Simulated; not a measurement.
WO3 (Pm-3m), PBEsol with spin-orbit coupling, rigid bands: Condition of this run: hydrostatic pressure 2 GPa (the target of the relaxation). band gap 0.41 eV, N_c = 7.35e18 cm⁻³ and N_v = 6.92e20 cm⁻³ at 300 K, conductivity masses of 0.263 mₑ (electrons) and 1.97 mₑ (holes). Take k_BT = 0.02585 eV.

**Question.** What thermal injection velocity √(2k_BT/πm) limits a ballistic channel?

**Answer.** 1.05e7 cm/s for electrons and 3.83e6 cm/s for holes, a ratio of √(m_h/m_e) = 2.74, for dilute carriers.

**Question.** Find the intrinsic carrier density and the intrinsic Fermi level.

**Answer.** n_i = √(N_c N_v) exp(−E_g/2k_BT) = 7.13e19 × exp(−7.93) = 2.6e16 cm⁻³. The level lies (k_BT/2) ln(N_v/N_c) = 59 meV from mid-gap (positive towards the conduction band). Each 0.1 eV added to the gap lowers n_i by a factor of 6.9.

The cell is the idealised cubic perovskite, not the distorted phase that WO3 takes at room temperature, and PBEsol underestimates gaps, so n_i is far above that of real WO3. Rigid, parabolic bands with the computed gap; masses take one relaxation time for all states.
